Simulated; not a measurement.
Base system: Ag in the fcc (Cu type) structure (space group Fm-3m, No. 225; a = 4.0009 Å; relaxed with 0.1 eV smearing). Axes: x, y, z lie along the cube axes.

The values are results of LDA, PAW, 420 eV (no spin-orbit coupling), not measurements.

Strains are applied to the cell and any free atomic positions relax; under biaxial strain the out-of-plane vector relaxes too.

One change was made to it. Results:

```json
[
 {"quantity": "shortest interatomic distance", "base": "2.829 Å", "after": "2.806 Å"},
 {"quantity": "energy relative to the base (free energy F)", "base": "0 meV/atom", "after": "+1.7 meV/atom"}
]
```

Problem. Which change produced these results?
(A) biaxial strain +0.42 %, plane normal [111], relaxed out of plane
(B) biaxial strain −0.83 %, plane normal [111], relaxed out of plane
(C) biaxial strain −2.08 %, plane normal [111], relaxed out of plane
(D) biaxial strain +2.08 %, plane normal [111], relaxed out of plane
(E) biaxial strain +1.25 %, plane normal [111], relaxed out of plane

Solution. B, biaxial strain −0.83 %, plane normal [111], relaxed out of plane. For comparison, the energy relative to the base in the other runs: biaxial strain +0.42 %, plane normal [111], relaxed out of plane gives +0.4 meV/atom; biaxial strain +2.08 %, plane normal [111], relaxed out of plane gives +8.9 meV/atom; biaxial strain −2.08 %, plane normal [111], relaxed out of plane gives +11 meV/atom; biaxial strain +1.25 %, plane normal [111], relaxed out of plane gives +3.4 meV/atom.

No phonon test of stability was made.
